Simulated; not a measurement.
# BaCd2P2: carrier doping

The reference is BaCd₂P₂ (space group P-3m1, No. 164; a = 4.368 Å, c = 7.468 Å; a cell from a computed database, its experimental status unchecked).

Carriers are added at fixed cell with a uniform background; the Fermi–Dirac width is that of 300 K.

Calculations: PBEsol, no SOC.

Notes on the quantities. Fermi level from band edge: Fermi level relative to the doped band's edge (positive inside the band; to 0.05 eV).

```csv
variant,Fermi level from band edge,largest internal atomic displacement,gap between the host's bands
undoped,–,–,0.77 eV
electrons 3.0×10^21 cm⁻³,+0.55 eV,0.032 Å,0.72 eV
electrons 5.0×10^21 cm⁻³,+0.65 eV,0.054 Å,0.68 eV
electrons 1.0×10^22 cm⁻³,+1.00 eV,0.104 Å,0.60 eV
holes 3.0×10^21 cm⁻³,+0.50 eV,0.026 Å,0.81 eV
holes 5.0×10^21 cm⁻³,+0.60 eV,0.044 Å,0.83 eV
holes 1.0×10^22 cm⁻³,+0.80 eV,0.097 Å,0.88 eV
```

Charged cell with a jellium background: band edges are those of the host's band count, energies are not comparable with the neutral cell, and many-body gap narrowing is missing. No phonon test of stability was made.
